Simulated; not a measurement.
(Mg,Hg)Se: HgMg3Se4

A 16-atom cell of (Mg,Hg)Se started in the zinc blende structure, site fractions Mg 0.750, Hg 0.250, short-range order -0.11 among the nearest mixed sites of the first mixed sublattice (0 is random, a negative value favours unlike neighbours), space group Amm2 at the end, an ordered arrangement that its symmetry holds.

The mixing enthalpy is taken against the end members in the zinc blende type (which need not be the stable form of MgSe), relaxed in the same cell and mesh.

These are PBE (plane waves to 420 eV, PAW) values and carry that method's errors. No spin–orbit coupling; with elements this heavy it can move edges by tenths of an eV. Its k-point mesh 4×4×4, Fermi–Dirac width 0.01 eV.

```
Quantity                                                                                                Value
----------------------------------------------------------  -------------------------------------------------
volume per atom                                                                                      27.80 Å³
Mg–Se bonds (within 1.22 times the sum of covalent radii)        2.601 Å on average, from 2.592 to 2.613 (24)
Hg–Se bonds (within 1.22 times the sum of covalent radii)         2.695 Å on average, from 2.692 to 2.699 (8)
mixing enthalpy per site of the mixed sublattice                                                       17 meV
departure of the mean lattice parameter from Vegard's line  under 0.15 %, inside the noise of the relaxations
PBE gap over the mesh and listed points off it                                                        1.00 eV
```

```
CELL_PARAMETERS angstrom
      0.01072     6.06650     6.04331
      6.06650     0.01072     6.04331
      6.07723     6.07723     0.00000
ATOMIC_POSITIONS crystal
  Mg 0.99698 0.00361 0.99970
  Mg 0.99698 0.00361 0.49970
  Hg 0.99884 0.49884 0.00116
  Hg 0.99884 0.49884 0.50116
  Mg 0.50144 0.00144 0.99856
  Mg 0.50144 0.00144 0.49856
  Mg 0.50361 0.49698 0.99970
  Mg 0.50361 0.49698 0.49970
  Se 0.12900 0.11266 0.12917
  Se 0.12900 0.11266 0.62917
  Se 0.13299 0.63299 0.11701
  Se 0.13299 0.63299 0.61701
  Se 0.62447 0.12447 0.12553
  Se 0.62447 0.12447 0.62553
  Se 0.61266 0.62900 0.12917
  Se 0.61266 0.62900 0.62917
```
